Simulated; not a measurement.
Input and output of a relaxation of the atoms for ZrS2 (P3m1, 3 atoms in the cell).

Computed with PBE, PAW files (plane waves).

The change in words: one atom moved by 0.15 angstrom; relax: default → atoms; relax.f_tol: default → 0.005 eV/Å. Reference geometry:
```yaml
crystal:
  lattice:
    - [1.83549, -3.17916, 0.00000]
    - [1.83549, 3.17916, 0.00000]
    - [0.00000, 0.00000, 5.83746]
  atoms:
    - { symbol: Zr, position: [0.00000, 0.00000, 0.00000] }
    - { symbol: S, position: [0.33333, 0.66667, 0.25000] }
    - { symbol: S, position: [0.66667, 0.33333, 0.75000] }
```

Reference input (self-consistent single point, DFT, PBE, plane waves, PAW files): basis.ecutwfc = 30.9 Ry; kpoints.mp_grid.grid = 8 8 4; hamiltonian.xc = pbe; hamiltonian.pseudopotentials = {kind: paw} (the program's default PAW files); scf.occupations.method = fermi_dirac; scf.occupations.width = 0.0015 Ry. This run's input differs from it in these lines:

```diff
@@ -6,3 +6,3 @@
   atoms:
-    - { symbol: Zr, position: [0.000000, 0.000000, 0.000000] }
+    - { symbol: Zr, position: [0.000000, 0.000000, 0.025696] }
     - { symbol: S, position: [0.333333, 0.666667, 0.250000] }
@@ -18,2 +18,4 @@
   occupations: { method: fermi_dirac, width: 0.0015 Ry }
+relax:
+  f_tol: 0.005
 output:
```

Log, with long lists cut:

```
   [... SCF lines of the steps left out ...]
relax step   1: F+E_penalty+E_count = -5992.48146713 eV  Δ(F+E_penalty+E_count) = +0.000e0 eV  max|allowed force component| = 2.064e0 eV/Å  Δτ_max = 0.0000 Å  (7 SCF iters, dr2 threshold 6.25e-7 eV, accepted)
relax step   2: F+E_penalty+E_count = -5992.52064713 eV  Δ(F+E_penalty+E_count) = -3.918e-2 eV  max|allowed force component| = 1.506e0 eV/Å  Δτ_max = 0.1659 Å  (6 SCF iters, dr2 threshold 1.00e-4 eV, accepted)
   [... lines left out ...]
relax step   5: F+E_penalty+E_count = -5992.63815242 eV  Δ(F+E_penalty+E_count) = -4.322e-5 eV  max|allowed force component| = 2.034e-2 eV/Å  Δτ_max = 0.0044 Å  (4 SCF iters, dr2 threshold 5.68e-8 eV, accepted)
relax step   6: F+E_penalty+E_count = -5992.63818782 eV  Δ(F+E_penalty+E_count) = -3.539e-5 eV  max|allowed force component| = 9.006e-5 eV/Å  Δτ_max = 0.0018 Å  (3 SCF iters, dr2 threshold 1.89e-7 eV, accepted)
relax step   7: F+E_penalty+E_count = -5992.63818784 eV  Δ(F+E_penalty+E_count) = -2.247e-8 eV  max|allowed force component| = 4.149e-5 eV/Å  Δτ_max = 0.0000 Å  (3 SCF iters, accepted)
the relaxation is at rest under the 6 symmetry operations that the run kept from its start: a minimum is not shown …
Stability not checked: this state was not tested for a lower state beside it, because too few of the mixer's solves of this state at the end of the SCF gave a …
Free energy (F): -5992.638188 eV
Internal energy: -5992.638188 eV  (E = F + TS)
E sigma→0 (E₀):  -5992.638188 eV
Fermi energy:    7.566872 eV
--- Forces (eV/Å), atoms counted from 1 ---
  atom   1  Zr     0.00000000     0.00000000     0.00001300
  atom   2  S      0.00000000    -0.00000000     0.00002687
   [... lines left out ...]
  F+E_penalty+E_count = -5992.63818784 eV   max|allowed force component| = 4.149e-5 eV/Å
  atoms:
    - { symbol: Zr, position: [-5.0405479075563864e-18, -5.040547907556383e-18, 0.008565230464268186] }
    - { symbol: S, position: [0.3333333333333333, 0.6666666666666665, 0.2563796749989021] }
    - { symbol: S, position: [0.6666666666666665, 0.3333333333333333, 0.7607510945368298] }
```

The run converged. 

Summary of the result:
```
Property                                                 Result
------------------------------------------------  -------------
Free energy E − TS (on the zero of these files)   -5992.6382 eV
Top of the valence band (on the code's own zero)        7.14 eV
Gap on the k-point mesh                                 0.85 eV
Pressure                                               1.33 GPa
Relaxation steps                                              7
```

The starting cell has typed, rounded lattice constants, without a prior relaxation at this level. Its lattice was rescaled by up to half a per cent. For this run, on top of that: one atom moved by 0.15 angstrom. The relaxation keeps the symmetry of its start, so its end need not be a minimum. The program's pressure includes its estimate of the finite-basis (Pulay) stress.

Keys are those of the program.
